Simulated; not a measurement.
**N on the 1x1 (111) surface of fcc Pt, one in a 2x2 cell, started at the site 'bridge Pt-Pt (span 2.8 Å)'**

Calculation: r2SCAN, at the PBE geometry (plane waves to 500 eV, PAW).

Slab: 17 atoms, 6.9 Å thick at the start under the adsorbate (thin: gaps and levels are the slab's own); k 6x6x1, smearing 0.1 eV, dipole-corrected; single point; on the structure that PBE left under its start's symmetry; no spin, no spin-orbit, no U, no dispersion correction. At the end it is bonded to 3 Pt. In PBE it is, or lies within 0.03 eV of, the lowest of the starts that converged; the order may differ at this level.

| Item | Value |
|---|---|
| adsorption energy against ½ N2(g) at the same level | 0.25 eV |
| work function of the top face | 5.89 eV |
| change of the work function | 0.14 eV |
| change of the step from the bottom to the top vacuum level, against the clean slab | 0.15 eV |
| height of the binding atom over the mean of the host atoms within 0.3 Å of the top one | 1.058 Å |
| nearest host atoms of the binding atom | Pt at 1.95 Å, Pt at 1.95 Å, Pt at 1.95 Å |
| note | the adsorbate left its starting site by 0.8 Å |
| cost | around 3 core-minutes (rough) |

A negative adsorption energy means that the adsorbate is more stable on the surface than in its reference.
